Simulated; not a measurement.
Band-edge transport in semiconductors and insulators: AgI (P6_3mc, a layered structure of I–Ag–Ag–I slabs with no silver between them, not wurtzite or zincblende) under several functionals (unnamed code without spin-orbit coupling). The PBE cell:

```xyz
8
Lattice="4.4349 0.0000 0.0000 -2.2174 3.8407 0.0000 0.0000 0.0000 14.6165" Properties=species:S:1:pos:R:3 pbc="T T T"
Ag     0.0000     0.0000     4.7008
Ag     0.0000     0.0000    12.0090
Ag     2.2174     1.2802     6.2652
Ag     0.0000     2.5605    13.5734
I      0.0000     0.0000     0.2685
I      0.0000     0.0000     7.5767
I      2.2174     1.2802     3.3820
I      0.0000     2.5605    10.6902
```

| Functional | cell relaxed with | volume (Å³/atom) | band gap | electron conductivity mass | hole conductivity mass | Seebeck coefficient, n-type 1e19 cm⁻³ |
|---|---|---|---|---|---|---|
| PBE | PBE+d3bj | 31.12 | 1.45 eV | 0.23 mₑ | 1.72 mₑ | -127 μV/K |
| PBEsol | PBEsol+d3bj | 28.45 | 1.28 eV | 0.198 mₑ | 1.41 mₑ | -114 μV/K |
| r2SCAN | PBEsol+d3bj | 28.45 | 1.86 eV | 0.24 mₑ | 1.10 mₑ | -131 μV/K |

For the band gap, PBE gives 1.45 eV and r2SCAN 1.86 eV: PBE lies 22 % below.

The PBE and r2SCAN rows stand on cells whose volumes differ by 9.4 %, so the difference holds the effect of the cell as well as that of the functional.

Masses are for dilute carriers at 300 K, harmonic means over directions unless an axis is named. Seebeck coefficients are for the stated density at 300 K, with one relaxation time for all states and whether or not that doping can be reached. Spin-orbit coupling is left out; without it the gap and masses of crystals with these elements can be far off.

PBEsol with a dispersion correction tends to overbind, so the cell can be several per cent short, in bad cases over ten, which shifts the gap and masses, up or down depending on the material: AgI (P6_3mc).
